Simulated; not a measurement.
A 64-atom cell of Mg on the Ti site in rock-salt TiN, charge 0, off equilibrium (a step of a relaxation). These are PBE, PAW (plane waves to 420 eV) values and carry that method's errors. 4×4×4 shifted k-points, no spin polarisation. The relaxation began from host sites. No random moves were made, so the site's symmetry is held.

```
64
Lattice="8.494 0.000 0.000 0.000 8.494 0.000 0.000 0.000 8.494" Properties=species:S:1:pos:R:3 pbc="T T T"
Mg     0.000     0.000     0.000
Ti     0.000     2.123     2.123
Ti     2.123     0.000     2.123
Ti     2.123     2.123     0.000
N      0.000     0.000     2.123
N      0.000     2.123     0.000
N      2.123     0.000     0.000
N      2.123     2.123     2.123
Ti     0.000     0.000     4.247
Ti     0.000     2.123     6.370
Ti     2.123     0.000     6.370
Ti     2.123     2.123     4.247
N      0.000     0.000     6.370
N      0.000     2.123     4.247
N      2.123     0.000     4.247
N      2.123     2.123     6.370
Ti     0.000     4.247     0.000
Ti     0.000     6.370     2.123
Ti     2.123     4.247     2.123
Ti     2.123     6.370     0.000
N      0.000     4.247     2.123
N      0.000     6.370     0.000
N      2.123     4.247     0.000
N      2.123     6.370     2.123
Ti     0.000     4.247     4.247
Ti     0.000     6.370     6.370
Ti     2.123     4.247     6.370
Ti     2.123     6.370     4.247
N      0.000     4.247     6.370
N      0.000     6.370     4.247
N      2.123     4.247     4.247
N      2.123     6.370     6.370
Ti     4.247     0.000     0.000
Ti     4.247     2.123     2.123
Ti     6.370     0.000     2.123
Ti     6.370     2.123     0.000
N      4.247     0.000     2.123
N      4.247     2.123     0.000
N      6.370     0.000     0.000
N      6.370     2.123     2.123
Ti     4.247     0.000     4.247
Ti     4.247     2.123     6.370
Ti     6.370     0.000     6.370
Ti     6.370     2.123     4.247
N      4.247     0.000     6.370
N      4.247     2.123     4.247
N      6.370     0.000     4.247
N      6.370     2.123     6.370
Ti     4.247     4.247     0.000
Ti     4.247     6.370     2.123
Ti     6.370     4.247     2.123
Ti     6.370     6.370     0.000
N      4.247     4.247     2.123
N      4.247     6.370     0.000
N      6.370     4.247     0.000
N      6.370     6.370     2.123
Ti     4.247     4.247     4.247
Ti     4.247     6.370     6.370
Ti     6.370     4.247     6.370
Ti     6.370     6.370     4.247
N      4.247     4.247     6.370
N      4.247     6.370     4.247
N      6.370     4.247     4.247
N      6.370     6.370     6.370
```

Q: Which atoms (counted from 1) feel the largest forces, and how much energy is released by the end of this relaxation?

A: 
| atom | Fx | Fy | Fz | size (eV/Å) |
|---|---|---|---|---|
| N6 | 0.00 | 0.23 | 0.00 | 0.23 |
| N7 | 0.23 | 0.00 | 0.00 | 0.23 |
| N5 | 0.00 | 0.00 | 0.23 | 0.23 |
| N13 | 0.00 | 0.00 | -0.23 | 0.23 |
| N22 | 0.00 | -0.23 | 0.00 | 0.23 |
| N39 | -0.23 | 0.00 | 0.00 | 0.23 |
Relaxation lowers the energy by 0.015 eV.
